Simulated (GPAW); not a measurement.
GPAW is run on FeClO (Pmmn, 6 atoms in the cell), and the run fails. The aim is a self-consistent single point with DFT PBEsol+U, plane waves, GPAW PAW datasets PBEsol (made by gpaw-setup).

Cell that was meant: a = 3.3244 Å, b = 3.9039 Å, c = 8.2966 Å, α = 90.00°, β = 90.00°, γ = 90.00°.

Part of the input:

```python
            xc='PBEsol',
            setups={'Fe': ':d,5.3'},
            kpts={'size': (7, 6, 3), 'gamma': True},
            occupations={'name': 'fermi-dirac', 'width': 300},
            nbands=-8,
            convergence={'bands': -6},
            symmetry={'symmorphic': False, 'tolerance': 0.0005},
            maxiter=40)

atoms.calc = calc
```

Log, with long lists cut:

```
     iter     time        total  log10-change:  magmom
                         energy   eigst   dens
iter:   1 --:--:-- -6328.210597   +0.50           +8.0039
iter:   2 --:--:-- -6342.615818   -0.49  -0.77    +2.4475
iter:   3 --:--:-- -6342.234207   -0.42  -0.80    -0.0274
iter:   4 --:--:-- -6340.358236   +0.09  -0.91    +0.0154
iter:   5 --:--:-- -6340.329216   -0.87  -1.38    +0.0145
   [... 6 lines left out ...]
iter:  12 --:--:-- -6340.031446   -2.36  -2.04    +0.0000
iter:  13 --:--:-- -6340.047545   -1.66  -2.06    +0.0000
iter:  14 --:--:-- -6340.020622   -2.26  -1.94    +0.0000
   [... lines left out ...]

Did not converge!

Here are some tips:

1) Make sure the geometry and spin-state is physically sound.
2) Use less aggressive density mixing.
3) Solve the eigenvalue problem more accurately at each scf-step.
4) Use a smoother distribution function for the occupation numbers.
5) Try adding more empty states.
6) Use enough k-points.
7) Don't let your structure optimization algorithm take too large steps.
8) Solve the Poisson equation more accurately.
9) Better initial guess for the wave functions.

See details here:

    https://gpaw.readthedocs.io/documentation/convergence.html
Traceback (most recent call last):
   [... frames left out ...]
gpaw.KohnShamConvergenceError: Did not converge!  See text output for help.
```

Q: Diagnose the run.

A: The fault is an energy in the wrong unit. GPAW reads the smearing width in eV, so 300 means 300 eV, which spreads the electrons over all bands and wipes out the spin moment. The number looks like a temperature in kelvin. To fix it, give a width of a few hundredths of an eV. The run ended unconverged after 40 iterations. That limit must be raised too, since the sound input below needs 50.

The sound input it was made from differs as follows (other fixes are possible):
```diff
-            occupations={'name': 'fermi-dirac', 'width': 300},
+            occupations={'name': 'fermi-dirac', 'width': 0.05},
-            maxiter=40)
+            maxiter=120)
```

With that input, the run converged in 50 iterations: free energy E − TS (from the program's reference atoms) -37.8912 eV; top of the valence band (on the code's own zero) 1.92 eV; gap on the k-point mesh 2.12 eV; largest force (vector length) 0.311 eV/Å; size of the cell's spin moment 10.00 μB (DFT PBEsol+U, plane waves, GPAW PAW datasets PBEsol (made by gpaw-setup)).

On the sound input: the starting cell comes from a database of computed structures (which also holds hypothetical and non-ambient phases and stackings), without a prior relaxation at this level. Its lattice was rescaled by a random factor within 2.5 % of one. The magnetic order is ferromagnetic, as set by the typed start; antiferromagnetic orders were not tried, so this need not be the ground state. With U or open f shells several self-consistent states can exist.
